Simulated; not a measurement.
Consider this model of amorphous As$_{30}$Te$_{45}$. The frame is taken from the quench, at a set temperature of 300 K (mean kinetic temperature of the stretch 290 K), run with the CHGNet potential and a short-range wall. The volume is set by the preparation, not predicted. It is a model cell: composition and starting density were chosen by hand, and all elements were melted together. Levels lie close to the Fermi energy in this frame, and no moments were tried. The stretch lasted under a few ps.

```yaml
crystal:
  lattice:
    - [13.57367, 0.00000, 0.00000]
    - [0.00000, 13.57367, 0.00000]
    - [0.00000, 0.00000, 13.57367]
  atoms:
    - { symbol: As, position: [0.64111, 0.61942, 0.04605] }
    - { symbol: As, position: [0.14811, 0.08331, 0.49580] }
    - { symbol: As, position: [0.90519, 0.67344, 0.66125] }
    - { symbol: As, position: [0.50271, 0.35447, 0.71442] }
    - { symbol: As, position: [0.61592, 0.65727, 0.28566] }
    - { symbol: As, position: [0.10179, 0.01236, 0.86220] }
    - { symbol: As, position: [0.24798, 0.05001, 0.08270] }
    - { symbol: As, position: [0.52683, 0.20431, 0.61094] }
    - { symbol: As, position: [0.20034, 0.67337, 0.28415] }
    - { symbol: As, position: [0.65887, 0.24521, 0.49154] }
    - { symbol: As, position: [0.48269, 0.76930, 0.28721] }
    - { symbol: As, position: [0.74270, 0.68174, 0.91599] }
    - { symbol: As, position: [0.57587, 0.55361, 0.42742] }
    - { symbol: As, position: [0.03671, 0.59650, 0.27361] }
    - { symbol: As, position: [0.38795, 0.55726, 0.41944] }
    - { symbol: As, position: [0.25880, 0.09679, 0.90419] }
    - { symbol: As, position: [0.98720, 0.40458, 0.53479] }
    - { symbol: As, position: [0.60085, 0.08301, 0.74121] }
    - { symbol: As, position: [0.53854, 0.22051, 0.84758] }
    - { symbol: As, position: [0.12292, 0.58038, 0.93503] }
    - { symbol: As, position: [0.11564, 0.05312, 0.67320] }
    - { symbol: As, position: [0.05063, 0.00806, 0.05287] }
    - { symbol: As, position: [0.73175, 0.14190, 0.22422] }
    - { symbol: As, position: [0.25821, 0.56739, 0.82602] }
    - { symbol: As, position: [0.76885, 0.54582, 0.80458] }
    - { symbol: As, position: [0.69252, 0.34457, 0.78310] }
    - { symbol: As, position: [0.63807, 0.39158, 0.35593] }
    - { symbol: As, position: [0.82939, 0.82553, 0.62569] }
    - { symbol: As, position: [0.80676, 0.40466, 0.29848] }
    - { symbol: As, position: [0.24270, 0.93641, 0.54626] }
    - { symbol: Te, position: [0.60529, 0.27894, 0.15766] }
    - { symbol: Te, position: [0.85718, 0.57953, 0.37730] }
    - { symbol: Te, position: [0.62610, 0.43317, 0.99488] }
    - { symbol: Te, position: [0.01153, 0.78021, 0.12732] }
    - { symbol: Te, position: [0.31136, 0.52624, 0.00162] }
    - { symbol: Te, position: [0.59514, 0.81510, 0.86003] }
    - { symbol: Te, position: [0.36071, 0.47342, 0.60491] }
    - { symbol: Te, position: [0.96030, 0.26892, 0.37984] }
    - { symbol: Te, position: [0.79110, 0.81051, 0.41901] }
    - { symbol: Te, position: [0.63058, 0.82932, 0.63102] }
    - { symbol: Te, position: [0.77479, 0.77560, 0.21835] }
    - { symbol: Te, position: [0.27774, 0.01767, 0.35255] }
    - { symbol: Te, position: [0.31389, 0.19869, 0.48217] }
    - { symbol: Te, position: [0.38076, 0.99274, 0.66870] }
    - { symbol: Te, position: [0.05653, 0.48526, 0.77480] }
    - { symbol: Te, position: [0.22947, 0.78727, 0.12284] }
    - { symbol: Te, position: [0.83060, 0.32940, 0.92049] }
    - { symbol: Te, position: [0.19837, 0.27019, 0.63520] }
    - { symbol: Te, position: [0.77866, 0.07955, 0.61459] }
    - { symbol: Te, position: [0.79684, 0.51707, 0.11436] }
    - { symbol: Te, position: [0.99346, 0.73666, 0.82832] }
    - { symbol: Te, position: [0.28952, 0.73373, 0.70186] }
    - { symbol: Te, position: [0.31041, 0.27170, 0.81042] }
    - { symbol: Te, position: [0.99023, 0.42877, 0.03595] }
    - { symbol: Te, position: [0.11856, 0.20147, 0.10727] }
    - { symbol: Te, position: [0.32504, 0.74544, 0.49535] }
    - { symbol: Te, position: [0.48145, 0.71757, 0.99528] }
    - { symbol: Te, position: [0.05876, 0.79848, 0.37128] }
    - { symbol: Te, position: [0.08461, 0.58000, 0.57047] }
    - { symbol: Te, position: [0.70365, 0.05650, 0.04905] }
    - { symbol: Te, position: [0.99107, 0.98102, 0.26440] }
    - { symbol: Te, position: [0.24216, 0.82874, 0.89136] }
    - { symbol: Te, position: [0.55851, 0.90059, 0.17491] }
    - { symbol: Te, position: [0.44725, 0.00995, 0.89579] }
    - { symbol: Te, position: [0.39978, 0.41437, 0.26143] }
    - { symbol: Te, position: [0.87135, 0.07828, 0.41473] }
    - { symbol: Te, position: [0.67096, 0.62738, 0.65961] }
    - { symbol: Te, position: [0.56910, 0.12183, 0.35228] }
    - { symbol: Te, position: [0.54229, 0.91220, 0.41404] }
    - { symbol: Te, position: [0.10806, 0.44954, 0.37246] }
    - { symbol: Te, position: [0.78056, 0.36863, 0.59091] }
    - { symbol: Te, position: [0.92037, 0.08465, 0.77537] }
    - { symbol: Te, position: [0.85901, 0.92103, 0.01699] }
    - { symbol: Te, position: [0.30574, 0.34393, 0.10257] }
    - { symbol: Te, position: [0.03966, 0.86471, 0.64735] }
```

Computed with PBE-D3(BJ), scalar-relativistic without spin-orbit coupling, PAW (unnamed code default set, large-core Te) (plane waves to 420 eV). Sampling: the zone centre alone; Fermi-Dirac width 0.05 eV; no spin polarisation. One k-point is coarse where levels lie close to the Fermi energy, as here: forces can move by some tenths of an eV/Å on a denser mesh.

Q: What static pressure (without the ions' kinetic part) does the frame have on this sampling and cutoff?

A: -0.89 GPa

Q: Give the DFT forces beside those of the CHGNet potential, and the mean absolute difference of the components.

A: 
```json
[
 {"atom": "As1", "Fx": "-0.64", "Fy": "0.37", "Fz": "0.76", "Fx CHGNet": "-0.20", "Fy CHGNet": "0.18", "Fz CHGNet": "0.32"},
 {"atom": "As2", "Fx": "-0.72", "Fy": "0.94", "Fz": "-1.41", "Fx CHGNet": "-0.10", "Fy CHGNet": "0.25", "Fz CHGNet": "-0.44"},
 {"atom": "As3", "Fx": "0.19", "Fy": "-1.38", "Fz": "0.83", "Fx CHGNet": "0.24", "Fy CHGNet": "-0.39", "Fz CHGNet": "0.21"},
 {"atom": "As4", "Fx": "0.38", "Fy": "-0.02", "Fz": "-0.05", "Fx CHGNet": "0.14", "Fy CHGNet": "-0.34", "Fz CHGNet": "0.16"},
 {"atom": "As5", "Fx": "0.32", "Fy": "-0.58", "Fz": "-0.71", "Fx CHGNet": "0.23", "Fy CHGNet": "-0.25", "Fz CHGNet": "-0.07"},
 {"atom": "As6", "Fx": "0.09", "Fy": "-0.61", "Fz": "0.29", "Fx CHGNet": "-0.03", "Fy CHGNet": "-0.11", "Fz CHGNet": "0.43"},
 {"atom": "As7", "Fx": "-0.59", "Fy": "0.51", "Fz": "0.22", "Fx CHGNet": "-0.80", "Fy CHGNet": "0.28", "Fz CHGNet": "-0.20"},
 {"atom": "As8", "Fx": "-0.68", "Fy": "-0.18", "Fz": "0.04", "Fx CHGNet": "-0.05", "Fy CHGNet": "-0.07", "Fz CHGNet": "0.21"},
 {"atom": "As9", "Fx": "0.70", "Fy": "0.52", "Fz": "0.52", "Fx CHGNet": "-0.02", "Fy CHGNet": "0.34", "Fz CHGNet": "0.04"},
 {"atom": "As10", "Fx": "0.62", "Fy": "-0.12", "Fz": "-0.14", "Fx CHGNet": "0.04", "Fy CHGNet": "0.12", "Fz CHGNet": "-0.04"},
 {"atom": "As11", "Fx": "-0.93", "Fy": "-0.22", "Fz": "0.43", "Fx CHGNet": "-0.47", "Fy CHGNet": "0.07", "Fz CHGNet": "0.18"},
 {"atom": "As12", "Fx": "0.81", "Fy": "1.12", "Fz": "0.01", "Fx CHGNet": "0.26", "Fy CHGNet": "0.51", "Fz CHGNet": "-0.15"},
 {"atom": "As13", "Fx": "0.12", "Fy": "0.12", "Fz": "0.54", "Fx CHGNet": "-0.06", "Fy CHGNet": "-0.12", "Fz CHGNet": "0.20"},
 {"atom": "As14", "Fx": "-0.36", "Fy": "-0.27", "Fz": "-0.76", "Fx CHGNet": "0.06", "Fy CHGNet": "0.35", "Fz CHGNet": "-0.30"},
 {"atom": "As15", "Fx": "0.08", "Fy": "-0.11", "Fz": "0.84", "Fx CHGNet": "0.17", "Fy CHGNet": "-0.18", "Fz CHGNet": "0.24"},
 {"atom": "As16", "Fx": "0.46", "Fy": "-0.27", "Fz": "0.29", "Fx CHGNet": "0.07", "Fy CHGNet": "-0.28", "Fz CHGNet": "0.47"},
 {"atom": "As17", "Fx": "-0.10", "Fy": "0.22", "Fz": "-0.14", "Fx CHGNet": "0.11", "Fy CHGNet": "0.15", "Fz CHGNet": "-0.20"},
 {"atom": "As18", "Fx": "-0.31", "Fy": "0.51", "Fz": "-0.22", "Fx CHGNet": "-0.29", "Fy CHGNet": "0.45", "Fz CHGNet": "-0.07"},
 {"atom": "As19", "Fx": "0.38", "Fy": "-0.37", "Fz": "0.54", "Fx CHGNet": "0.05", "Fy CHGNet": "-0.09", "Fz CHGNet": "-0.30"},
 {"atom": "As20", "Fx": "-1.48", "Fy": "0.67", "Fz": "0.70", "Fx CHGNet": "-0.74", "Fy CHGNet": "0.06", "Fz CHGNet": "0.31"},
 {"atom": "As21", "Fx": "-1.03", "Fy": "0.23", "Fz": "0.89", "Fx CHGNet": "-0.51", "Fy CHGNet": "0.04", "Fz CHGNet": "0.36"},
 {"atom": "As22", "Fx": "0.53", "Fy": "0.44", "Fz": "0.21", "Fx CHGNet": "0.35", "Fy CHGNet": "0.13", "Fz CHGNet": "0.07"},
 {"atom": "As23", "Fx": "0.02", "Fy": "0.04", "Fz": "0.15", "Fx CHGNet": "-0.14", "Fy CHGNet": "-0.02", "Fz CHGNet": "-0.04"},
 {"atom": "As24", "Fx": "0.69", "Fy": "-0.04", "Fz": "-2.07", "Fx CHGNet": "0.02", "Fy CHGNet": "-0.20", "Fz CHGNet": "-0.92"},
 {"atom": "As25", "Fx": "0.31", "Fy": "-0.68", "Fz": "-0.57", "Fx CHGNet": "0.02", "Fy CHGNet": "-0.28", "Fz CHGNet": "-0.15"},
 {"atom": "As26", "Fx": "-0.06", "Fy": "0.40", "Fz": "-0.92", "Fx CHGNet": "-0.05", "Fy CHGNet": "0.06", "Fz CHGNet": "-0.09"},
 {"atom": "As27", "Fx": "-0.75", "Fy": "-0.38", "Fz": "0.07", "Fx CHGNet": "-0.37", "Fy CHGNet": "-0.07", "Fz CHGNet": "0.00"},
 {"atom": "As28", "Fx": "0.50", "Fy": "1.64", "Fz": "-0.06", "Fx CHGNet": "0.01", "Fy CHGNet": "0.41", "Fz CHGNet": "-0.18"},
 {"atom": "As29", "Fx": "0.56", "Fy": "0.12", "Fz": "0.11", "Fx CHGNet": "0.23", "Fy CHGNet": "0.12", "Fz CHGNet": "0.07"},
 {"atom": "As30", "Fx": "0.65", "Fy": "-0.68", "Fz": "-0.50", "Fx CHGNet": "0.24", "Fy CHGNet": "-0.24", "Fz CHGNet": "-0.13"},
 {"atom": "Te31", "Fx": "-0.40", "Fy": "-0.09", "Fz": "0.15", "Fx CHGNet": "0.06", "Fy CHGNet": "-0.05", "Fz CHGNet": "0.06"},
 {"atom": "Te32", "Fx": "-0.70", "Fy": "-0.50", "Fz": "0.43", "Fx CHGNet": "-0.26", "Fy CHGNet": "-0.17", "Fz CHGNet": "0.20"},
 {"atom": "Te33", "Fx": "-0.07", "Fy": "-0.46", "Fz": "-0.11", "Fx CHGNet": "-0.29", "Fy CHGNet": "-0.32", "Fz CHGNet": "-0.07"},
 {"atom": "Te34", "Fx": "-0.03", "Fy": "0.27", "Fz": "-0.36", "Fx CHGNet": "0.20", "Fy CHGNet": "-0.08", "Fz CHGNet": "-0.10"},
 {"atom": "Te35", "Fx": "0.77", "Fy": "0.07", "Fz": "1.06", "Fx CHGNet": "0.44", "Fy CHGNet": "0.07", "Fz CHGNet": "0.63"},
 {"atom": "Te36", "Fx": "0.07", "Fy": "0.49", "Fz": "-0.09", "Fx CHGNet": "0.09", "Fy CHGNet": "0.06", "Fz CHGNet": "-0.09"},
 {"atom": "Te37", "Fx": "-0.05", "Fy": "0.20", "Fz": "-0.86", "Fx CHGNet": "-0.01", "Fy CHGNet": "0.17", "Fz CHGNet": "-0.33"},
 {"atom": "Te38", "Fx": "-0.26", "Fy": "-0.48", "Fz": "-0.11", "Fx CHGNet": "-0.14", "Fy CHGNet": "0.19", "Fz CHGNet": "0.01"},
 {"atom": "Te39", "Fx": "0.26", "Fy": "0.65", "Fz": "1.01", "Fx CHGNet": "0.03", "Fy CHGNet": "-0.07", "Fz CHGNet": "0.13"},
 {"atom": "Te40", "Fx": "-0.67", "Fy": "0.15", "Fz": "-0.14", "Fx CHGNet": "-0.26", "Fy CHGNet": "-0.02", "Fz CHGNet": "0.04"},
 {"atom": "Te41", "Fx": "0.14", "Fy": "0.21", "Fz": "-1.16", "Fx CHGNet": "-0.05", "Fy CHGNet": "0.15", "Fz CHGNet": "-0.05"},
 {"atom": "Te42", "Fx": "0.51", "Fy": "-0.65", "Fz": "-0.24", "Fx CHGNet": "0.13", "Fy CHGNet": "0.04", "Fz CHGNet": "-0.14"},
 {"atom": "Te43", "Fx": "-0.25", "Fy": "-0.39", "Fz": "-0.23", "Fx CHGNet": "0.08", "Fy CHGNet": "-0.05", "Fz CHGNet": "-0.23"},
 {"atom": "Te44", "Fx": "0.33", "Fy": "0.12", "Fz": "0.18", "Fx CHGNet": "0.12", "Fy CHGNet": "0.13", "Fz CHGNet": "0.20"},
 {"atom": "Te45", "Fx": "0.07", "Fy": "-0.54", "Fz": "-0.25", "Fx CHGNet": "0.12", "Fy CHGNet": "-0.03", "Fz CHGNet": "-0.13"},
 {"atom": "Te46", "Fx": "-0.13", "Fy": "-0.22", "Fz": "0.11", "Fx CHGNet": "-0.23", "Fy CHGNet": "-0.04", "Fz CHGNet": "-0.02"},
 {"atom": "Te47", "Fx": "0.49", "Fy": "-0.80", "Fz": "-0.24", "Fx CHGNet": "0.34", "Fy CHGNet": "0.03", "Fz CHGNet": "0.12"},
 {"atom": "Te48", "Fx": "-0.55", "Fy": "0.88", "Fz": "0.74", "Fx CHGNet": "-0.20", "Fy CHGNet": "0.13", "Fz CHGNet": "0.08"},
 {"atom": "Te49", "Fx": "-0.32", "Fy": "0.14", "Fz": "0.47", "Fx CHGNet": "0.11", "Fy CHGNet": "0.05", "Fz CHGNet": "0.25"},
 {"atom": "Te50", "Fx": "1.27", "Fy": "0.02", "Fz": "0.48", "Fx CHGNet": "0.59", "Fy CHGNet": "-0.33", "Fz CHGNet": "0.23"},
 {"atom": "Te51", "Fx": "0.20", "Fy": "0.68", "Fz": "-0.16", "Fx CHGNet": "-0.03", "Fy CHGNet": "-0.05", "Fz CHGNet": "-0.17"},
 {"atom": "Te52", "Fx": "0.22", "Fy": "0.27", "Fz": "0.45", "Fx CHGNet": "0.14", "Fy CHGNet": "0.23", "Fz CHGNet": "0.16"},
 {"atom": "Te53", "Fx": "0.03", "Fy": "0.14", "Fz": "0.21", "Fx CHGNet": "0.23", "Fy CHGNet": "0.32", "Fz CHGNet": "-0.08"},
 {"atom": "Te54", "Fx": "-0.32", "Fy": "0.12", "Fz": "0.14", "Fx CHGNet": "-0.17", "Fy CHGNet": "0.05", "Fz CHGNet": "-0.17"},
 {"atom": "Te55", "Fx": "0.08", "Fy": "-0.39", "Fz": "-0.20", "Fx CHGNet": "0.24", "Fy CHGNet": "-0.29", "Fz CHGNet": "-0.04"},
 {"atom": "Te56", "Fx": "0.08", "Fy": "-0.18", "Fz": "-0.70", "Fx CHGNet": "0.13", "Fy CHGNet": "-0.27", "Fz CHGNet": "-0.07"},
 {"atom": "Te57", "Fx": "-1.29", "Fy": "0.41", "Fz": "0.41", "Fx CHGNet": "-0.40", "Fy CHGNet": "0.07", "Fz CHGNet": "0.00"},
 {"atom": "Te58", "Fx": "0.14", "Fy": "-0.01", "Fz": "0.17", "Fx CHGNet": "0.18", "Fy CHGNet": "-0.12", "Fz CHGNet": "-0.25"},
 {"atom": "Te59", "Fx": "0.18", "Fy": "-0.19", "Fz": "0.70", "Fx CHGNet": "-0.24", "Fy CHGNet": "-0.21", "Fz CHGNet": "0.16"},
 {"atom": "Te60", "Fx": "0.01", "Fy": "0.23", "Fz": "-0.16", "Fx CHGNet": "0.18", "Fy CHGNet": "-0.09", "Fz CHGNet": "0.13"},
 {"atom": "Te61", "Fx": "0.07", "Fy": "-0.21", "Fz": "0.13", "Fx CHGNet": "0.09", "Fy CHGNet": "0.01", "Fz CHGNet": "-0.04"},
 {"atom": "Te62", "Fx": "-0.29", "Fy": "0.15", "Fz": "0.22", "Fx CHGNet": "-0.06", "Fy CHGNet": "-0.03", "Fz CHGNet": "0.00"},
 {"atom": "Te63", "Fx": "0.24", "Fy": "0.27", "Fz": "-0.38", "Fx CHGNet": "0.07", "Fy CHGNet": "0.25", "Fz CHGNet": "-0.11"},
 {"atom": "Te64", "Fx": "-0.12", "Fy": "-0.11", "Fz": "-0.19", "Fx CHGNet": "0.13", "Fy CHGNet": "0.13", "Fz CHGNet": "-0.33"},
 {"atom": "Te65", "Fx": "0.51", "Fy": "0.00", "Fz": "0.24", "Fx CHGNet": "0.15", "Fy CHGNet": "0.15", "Fz CHGNet": "0.36"},
 {"atom": "Te66", "Fx": "0.03", "Fy": "-0.02", "Fz": "-0.27", "Fx CHGNet": "-0.02", "Fy CHGNet": "-0.06", "Fz CHGNet": "-0.08"},
 {"atom": "Te67", "Fx": "-0.55", "Fy": "-0.95", "Fz": "-0.90", "Fx CHGNet": "-0.05", "Fy CHGNet": "-0.21", "Fz CHGNet": "-0.11"},
 {"atom": "Te68", "Fx": "-0.04", "Fy": "-0.33", "Fz": "-0.61", "Fx CHGNet": "0.05", "Fy CHGNet": "-0.21", "Fz CHGNet": "-0.14"},
 {"atom": "Te69", "Fx": "-0.03", "Fy": "0.15", "Fz": "-0.10", "Fx CHGNet": "0.01", "Fy CHGNet": "0.17", "Fz CHGNet": "-0.16"},
 {"atom": "Te70", "Fx": "0.77", "Fy": "-0.39", "Fz": "-0.04", "Fx CHGNet": "0.20", "Fy CHGNet": "-0.35", "Fz CHGNet": "0.19"},
 {"atom": "Te71", "Fx": "0.11", "Fy": "0.67", "Fz": "1.15", "Fx CHGNet": "0.09", "Fy CHGNet": "0.06", "Fz CHGNet": "0.18"},
 {"atom": "Te72", "Fx": "0.44", "Fy": "0.31", "Fz": "-0.16", "Fx CHGNet": "0.08", "Fy CHGNet": "-0.03", "Fz CHGNet": "-0.22"},
 {"atom": "Te73", "Fx": "-0.47", "Fy": "-0.20", "Fz": "-0.01", "Fx CHGNet": "0.03", "Fy CHGNet": "0.24", "Fz CHGNet": "0.00"},
 {"atom": "Te74", "Fx": "-0.59", "Fy": "-0.82", "Fz": "-0.37", "Fx CHGNet": "-0.21", "Fy CHGNet": "-0.53", "Fz CHGNet": "-0.04"},
 {"atom": "Te75", "Fx": "0.32", "Fy": "-0.57", "Fz": "-0.32", "Fx CHGNet": "-0.13", "Fy CHGNet": "0.03", "Fz CHGNet": "0.07"}
]
```
(forces in eV/Å)
Mean absolute difference 0.312 eV/Å against an r.m.s. DFT component of 0.53 eV/Å.
